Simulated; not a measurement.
Subject: the energy of configuration A over configuration B. The value is E(A) − E(B).

Cell A: a stack of composition Al48Mo9S18O72 built on Al2O3 (corundum, R-3c) (0001), with 115 atoms on that crystal's sites, 147 atoms, hexagonal cell of 9.56 Å (79.1 Å²), symmetry P3 within 0.02 Å, 17.0 Å thick under 17 Å of vacuum, in-plane vectors held at the crystal's, which may strain the added film; planes from bottom to top: Al4O12 | Al8 | O12 | Al8 | O12 | Al4 × 2 | O12 | Al8 | O12 | Al12O12 | S9 | Mo9 | S9, its two faces unlike (dipole correction applied); spin state with PBE: run without spin, k-point mesh 3×3×1.
```
CELL_PARAMETERS angstrom
      9.55957     0.00000     0.00000
     -4.77978     8.27883     0.00000
      0.00000     0.00000    34.24452
ATOMIC_POSITIONS crystal
  Al 0.00000 0.00000 0.56636
  Al 0.33338 0.16672 0.25789
  Al 0.16701 0.33414 0.55312
  Al 0.16667 0.33334 0.28671
  Al 0.33354 0.16683 0.35016
  Al 0.16657 0.33370 0.36315
  Al 0.00000 0.00000 0.29458
  Al 0.00000 0.00000 0.41115
  Al 0.16531 0.33586 0.47649
  Al 0.00000 0.00000 0.48722
  Al 0.33414 0.16676 0.42763
  Al 0.33686 0.16558 0.54602
  O  0.33843 0.99199 0.26100
  O  0.49742 0.16970 0.57923
  O  0.00801 0.34644 0.26100
  O  0.32707 0.32157 0.57874
  O  0.15358 0.16167 0.26095
  O  0.17940 0.00556 0.57812
  O  0.18063 0.16760 0.38803
  O  0.32230 0.33303 0.32419
  O  0.33278 0.01314 0.38828
  O  0.16699 0.48928 0.32423
  O  0.48677 0.31958 0.38837
  O  0.01066 0.17776 0.32422
  O  0.01174 0.33395 0.51497
  O  0.15254 0.99835 0.45132
  O  0.16109 0.16982 0.51709
  O  0.00165 0.15420 0.45132
  O  0.32003 0.48661 0.51503
  O  0.34437 0.34477 0.45211
  Al 0.00623 0.50418 0.58885
  Al 0.33333 0.66667 0.25775
  Al 0.16713 0.83299 0.55312
  Al 0.16666 0.83333 0.28671
  Al 0.33333 0.66667 0.35013
  Al 0.16712 0.83343 0.36315
  Al 0.00001 0.50003 0.29465
  Al 0.00019 0.50037 0.41263
  Al 0.17055 0.83469 0.47649
  Al 0.99845 0.50088 0.49054
  Al 0.33333 0.66667 0.42738
  Al 0.33333 0.66667 0.54419
  O  0.33835 0.49194 0.26096
  O  0.49414 0.67573 0.57809
  O  0.00809 0.84642 0.26095
  O  0.32427 0.81842 0.57809
  O  0.15359 0.66165 0.26096
  O  0.18158 0.50586 0.57809
  O  0.18027 0.66756 0.38820
  O  0.32229 0.83301 0.32423
  O  0.33244 0.51270 0.38820
  O  0.16709 0.98934 0.32422
  O  0.48730 0.81973 0.38820
  O  0.01073 0.67770 0.32419
  O  0.00872 0.83891 0.51709
  O  0.15245 0.50078 0.45140
  O  0.16658 0.67997 0.51503
  O  0.00040 0.65563 0.45211
  O  0.32221 0.98826 0.51497
  O  0.34834 0.84755 0.45140
  Al 0.49796 0.99377 0.58885
  Al 0.83328 0.16666 0.25789
  Al 0.66667 0.33333 0.55353
  Al 0.66667 0.33333 0.28687
  Al 0.83317 0.16671 0.35016
  Al 0.66667 0.33333 0.36340
  Al 0.50002 0.99999 0.29465
  Al 0.50019 0.99981 0.41263
  Al 0.66667 0.33333 0.47695
  Al 0.50242 0.00155 0.49054
  Al 0.83324 0.16738 0.42763
  Al 0.83442 0.17129 0.54602
  O  0.83833 0.99191 0.26095
  O  0.99444 0.17384 0.57812
  O  0.50815 0.34642 0.26105
  O  0.83030 0.32772 0.57923
  O  0.65358 0.16173 0.26105
  O  0.67843 0.00550 0.57874
  O  0.68042 0.16720 0.38837
  O  0.82226 0.33313 0.32434
  O  0.83240 0.01303 0.38803
  O  0.66687 0.48913 0.32434
  O  0.98686 0.31964 0.38828
  O  0.51087 0.17774 0.32434
  O  0.51021 0.33019 0.51574
  O  0.65523 0.99960 0.45211
  O  0.66981 0.18003 0.51574
  O  0.50156 0.15335 0.45169
  O  0.81997 0.48979 0.51574
  O  0.84665 0.34822 0.45169
  Al 0.49582 0.50204 0.58885
  Al 0.83334 0.66662 0.25789
  Al 0.66586 0.83287 0.55312
  Al 0.66666 0.83334 0.28671
  Al 0.83329 0.66646 0.35016
  Al 0.66630 0.83288 0.36315
  Al 0.49997 0.49998 0.29465
  Al 0.49963 0.49981 0.41263
  Al 0.66414 0.82945 0.47649
  Al 0.49912 0.49758 0.49054
  Al 0.83262 0.66586 0.42763
  Al 0.82871 0.66314 0.54602
  O  0.83827 0.49185 0.26105
  O  0.99450 0.67293 0.57874
  O  0.50806 0.84641 0.26096
  O  0.82616 0.82060 0.57812
  O  0.65356 0.66157 0.26100
  O  0.67228 0.50258 0.57923
  O  0.68036 0.66722 0.38828
  O  0.82224 0.83291 0.32422
  O  0.83280 0.51323 0.38837
  O  0.66697 0.98927 0.32419
  O  0.98697 0.81937 0.38803
  O  0.51072 0.67771 0.32423
  O  0.51339 0.83342 0.51503
  O  0.65178 0.49844 0.45169
  O  0.66605 0.67779 0.51497
  O  0.49922 0.65166 0.45140
  O  0.83018 0.99128 0.51709
  O  0.84580 0.84746 0.45132
  Mo 0.00000 0.00000 0.70723
  S  0.77817 0.88829 0.75289
  S  0.77869 0.89021 0.66166
  Mo 0.99927 0.66777 0.70755
  S  0.77786 0.55661 0.75315
  S  0.77923 0.55516 0.66217
  Mo 0.99886 0.33144 0.70699
  S  0.77875 0.22214 0.75315
  S  0.77593 0.22077 0.66217
  Mo 0.66849 0.00073 0.70755
  S  0.44208 0.88531 0.75143
  S  0.45015 0.89716 0.66122
  Mo 0.66856 0.66742 0.70699
  S  0.44323 0.55792 0.75143
  S  0.44700 0.54985 0.66122
  Mo 0.66667 0.33333 0.70793
  S  0.44339 0.22125 0.75315
  S  0.44484 0.22407 0.66217
  Mo 0.33258 0.00114 0.70699
  S  0.11171 0.88987 0.75289
  S  0.10979 0.88848 0.66166
  Mo 0.33333 0.66667 0.70464
  S  0.11469 0.55677 0.75143
  S  0.10284 0.55300 0.66122
  Mo 0.33223 0.33151 0.70755
  S  0.11013 0.22183 0.75289
  S  0.11152 0.22131 0.66166
```

Cell B: a stack of composition Al48Mo9S18O72 built on Al2O3 (corundum, R-3c) (0001), with 115 atoms on that crystal's sites, 147 atoms, hexagonal cell of 9.56 Å (79.1 Å²), symmetry P3 within 0.02 Å, 16.9 Å thick under 17 Å of vacuum, in-plane vectors held at the crystal's, which may strain the added film; planes from bottom to top: Al4O12 | Al8 | O12 | Al8 | O12 | Al4 × 2 | O12 | Al8 | O12 | Al12O12 | S9 | Mo9 | S9, its two faces unlike (dipole correction applied); spin state with PBE: run without spin, k-point mesh 3×3×1.
```
CELL_PARAMETERS angstrom
      9.55957     0.00000     0.00000
     -4.77978     8.27883     0.00000
      0.00000     0.00000    34.24452
ATOMIC_POSITIONS crystal
  Al 0.00000 0.00000 0.56591
  Al 0.33337 0.16671 0.25795
  Al 0.16628 0.33720 0.55383
  Al 0.16669 0.33333 0.28679
  Al 0.33352 0.16671 0.35022
  Al 0.16675 0.33380 0.36323
  Al 0.00000 0.00000 0.29464
  Al 0.00000 0.00000 0.41116
  Al 0.16490 0.33548 0.47691
  Al 0.00000 0.00000 0.48707
  Al 0.33386 0.16703 0.42767
  Al 0.33480 0.16635 0.54543
  O  0.33843 0.99200 0.26109
  O  0.49571 0.17691 0.57833
  O  0.00800 0.34643 0.26109
  O  0.32565 0.32211 0.57874
  O  0.15358 0.16168 0.26101
  O  0.17876 0.00483 0.57803
  O  0.18065 0.16762 0.38809
  O  0.32231 0.33304 0.32428
  O  0.33257 0.01295 0.38830
  O  0.16707 0.48936 0.32430
  O  0.48667 0.31969 0.38843
  O  0.01069 0.17774 0.32427
  O  0.01136 0.33384 0.51506
  O  0.15268 0.99840 0.45133
  O  0.16065 0.16992 0.51700
  O  0.00160 0.15428 0.45133
  O  0.31873 0.48694 0.51568
  O  0.34401 0.34521 0.45227
  Al 0.99294 0.49790 0.58888
  Al 0.33333 0.66667 0.25797
  Al 0.17092 0.83372 0.55383
  Al 0.16664 0.83331 0.28679
  Al 0.33333 0.66667 0.35027
  Al 0.16705 0.83325 0.36323
  Al 0.00000 0.50004 0.29474
  Al 0.00025 0.50008 0.41272
  Al 0.17057 0.83510 0.47691
  Al 0.00022 0.50181 0.49062
  Al 0.33333 0.66667 0.42757
  Al 0.33333 0.66667 0.54568
  O  0.33837 0.49193 0.26105
  O  0.49246 0.66627 0.57906
  O  0.00810 0.84642 0.26101
  O  0.33373 0.82619 0.57906
  O  0.15357 0.66163 0.26105
  O  0.17381 0.50754 0.57906
  O  0.18031 0.66749 0.38834
  O  0.32229 0.83293 0.32430
  O  0.33251 0.51282 0.38834
  O  0.16705 0.98931 0.32427
  O  0.48718 0.81969 0.38834
  O  0.01073 0.67769 0.32428
  O  0.00927 0.83935 0.51700
  O  0.15268 0.50092 0.45167
  O  0.16822 0.68127 0.51568
  O  0.00120 0.65599 0.45227
  O  0.32248 0.98864 0.51506
  O  0.34824 0.84732 0.45167
  Al 0.50497 0.00706 0.58888
  Al 0.83329 0.16665 0.25795
  Al 0.66667 0.33333 0.55190
  Al 0.66667 0.33333 0.28694
  Al 0.83329 0.16680 0.35022
  Al 0.66667 0.33333 0.36348
  Al 0.50005 0.00000 0.29474
  Al 0.49983 0.99975 0.41272
  Al 0.66667 0.33333 0.47617
  Al 0.50159 0.99978 0.49062
  Al 0.83297 0.16684 0.42767
  Al 0.83365 0.16845 0.54543
  O  0.83832 0.99190 0.26101
  O  0.99517 0.17393 0.57803
  O  0.50813 0.34639 0.26113
  O  0.82309 0.31881 0.57833
  O  0.65361 0.16174 0.26113
  O  0.67789 0.00354 0.57874
  O  0.68031 0.16698 0.38843
  O  0.82224 0.33314 0.32441
  O  0.83238 0.01302 0.38809
  O  0.66686 0.48910 0.32441
  O  0.98705 0.31963 0.38830
  O  0.51090 0.17776 0.32441
  O  0.51015 0.33157 0.51521
  O  0.65479 0.99880 0.45227
  O  0.66843 0.17858 0.51521
  O  0.50112 0.15304 0.45151
  O  0.82142 0.48985 0.51521
  O  0.84696 0.34808 0.45151
  Al 0.50210 0.49503 0.58888
  Al 0.83335 0.66663 0.25795
  Al 0.66280 0.82908 0.55383
  Al 0.66667 0.83336 0.28679
  Al 0.83320 0.66648 0.35022
  Al 0.66620 0.83295 0.36323
  Al 0.49996 0.49995 0.29474
  Al 0.49992 0.50017 0.41272
  Al 0.66452 0.82943 0.47691
  Al 0.49819 0.49841 0.49062
  Al 0.83316 0.66614 0.42767
  Al 0.83155 0.66520 0.54543
  O  0.83826 0.49187 0.26113
  O  0.99646 0.67435 0.57874
  O  0.50807 0.84643 0.26105
  O  0.82607 0.82124 0.57803
  O  0.65357 0.66157 0.26109
  O  0.68119 0.50429 0.57833
  O  0.68037 0.66743 0.38830
  O  0.82226 0.83295 0.32427
  O  0.83302 0.51333 0.38843
  O  0.66696 0.98927 0.32428
  O  0.98698 0.81935 0.38809
  O  0.51064 0.67771 0.32430
  O  0.51306 0.83178 0.51568
  O  0.65192 0.49888 0.45151
  O  0.66616 0.67752 0.51506
  O  0.49908 0.65176 0.45167
  O  0.83008 0.99073 0.51700
  O  0.84572 0.84732 0.45133
  Mo 0.00000 0.00000 0.70702
  S  0.22188 0.11013 0.75268
  S  0.22128 0.11156 0.66137
  Mo 0.00095 0.33242 0.70675
  S  0.22121 0.44339 0.75287
  S  0.22402 0.44478 0.66195
  Mo 0.00059 0.66852 0.70731
  S  0.22218 0.77879 0.75287
  S  0.22077 0.77598 0.66195
  Mo 0.33147 0.99905 0.70675
  S  0.55675 0.11463 0.75123
  S  0.55311 0.10298 0.66103
  Mo 0.33148 0.33206 0.70731
  S  0.55788 0.44325 0.75123
  S  0.54987 0.44689 0.66103
  Mo 0.33333 0.66667 0.70763
  S  0.55661 0.77782 0.75287
  S  0.55522 0.77923 0.66195
  Mo 0.66794 0.99941 0.70731
  S  0.88987 0.11175 0.75268
  S  0.88844 0.10972 0.66137
  Mo 0.66667 0.33333 0.70447
  S  0.88537 0.44212 0.75123
  S  0.89702 0.45013 0.66103
  Mo 0.66758 0.66853 0.70675
  S  0.88825 0.77812 0.75268
  S  0.89028 0.77872 0.66137
```

Plane-wave PAW calculations with the program, its default PAW set, cutoff 420 eV, 500 eV for r2SCAN. The structures are at rest with PBE+D3(BJ), within the held lattices; other levels are single points on them. HSE06 runs on coarser k-point meshes, mended by the PBE difference between the two meshes. Neutral cells; Fermi-Dirac smearing of at most 0.05 eV in the solids, energies taken to zero width. The lattices are those relaxed with PBE+D3(BJ) or held as stated, so at other levels the solids can be strained, which adds to the spread. Larger cells are relaxed from a start prepared with the learned potential CHGNet, on a coarser mesh till forces fall under 0.03 eV/Å, which some starts already meet. A dispersion term (D3(BJ), or D4 for r2SCAN) was computed beside these levels and is taken off wherever the name lacks it. The PAW files were made for PBE and serve at the other functionals too. Space groups of crystals are read within 0.01 Å. No zero-point or thermal terms. The structures are the rest points that the relaxations reached, not proven lowest. The d electrons get no Hubbard U. No correction for cell size. Cell A has symmetry P3 within 0.02 Å and got no random move, so less symmetric positions, which may lie lower, weren't tried. Cell B has symmetry P3 within 0.02 Å and got no random move, so less symmetric positions, which may lie lower, weren't tried.

### Question
Give the value at the level HSE06.

### Answer
0.00 eV for A less B, too close to call.

### Question
What do the other levels give, and how wide is the spread?

### Answer
| Method | value (eV) | less HSE06 |
|---|---|---|
| PBE | -0.01 | -0.01 |
| PBE+D3(BJ) | 0.02 | 0.02 |
| r2SCAN | 0.01 | 0.01 |
| r2SCAN+D4 | 0.01 | 0.01 |

The levels shown span only 0.03 eV, too little to tell them apart.
